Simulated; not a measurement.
Worked sum: formation energy of SiN2 (Pa-3) from the elements

We look at the formation energy of SiN2 (Pa-3) from the elements. Reaction: Si (diamond) + N2 (gas) → SiN2 (Pa-3). A negative value means that the right-hand side lies lower. The value is per atom of the solid.

SiN2 (Pa-3), 12 atoms in the cell; this is a structure built by hand that this text hasn't matched to a measured one. Conventional cell: a = 4.4709 Å, b = 4.4709 Å, c = 4.4709 Å, α = 90.00°, β = 90.00°, γ = 90.00°.

Method: PAW, neutral cells at 0 K with nuclei at rest, on structures from PBE. The program runs with its default PAW set. Other levels take these structures. The lattices are those relaxed with PBE, so at other levels the solids can be strained, which adds to the spread. A dispersion term (D3(BJ), or D4 for r2SCAN) was computed beside these levels and is taken off wherever the name lacks it.

Total energies of the cells in eV, at zero smearing width. They compare only within one column; the weights balance every element.

```csv
cell,atoms,weight,r2SCAN,r2SCAN+D4
SiN2 (Pa-3),12,+1,-5642.23046,-5643.75792
Si (diamond),2,−2,-1278.13039,-1278.36436
N2 (gas),2,−4,-769.61785,-769.62015
```

r2SCAN: (-5642.23046) − 2 × (-1278.13039) − 4 × (-769.61785) = -7.498 eV; dividing by 12 atoms gives -0.62 eV/atom.

r2SCAN+D4: (-5643.75792) − 2 × (-1278.36436) − 4 × (-769.62015) = -8.549 eV; dividing by 12 atoms gives -0.71 eV/atom.

What follows from the r2SCAN value: A formula unit of SiN2 has 3 atoms, so it forms with -0.6249 × 3 = -1.875 eV, or -180.9 kJ/mol at 96.485 kJ/mol per eV.
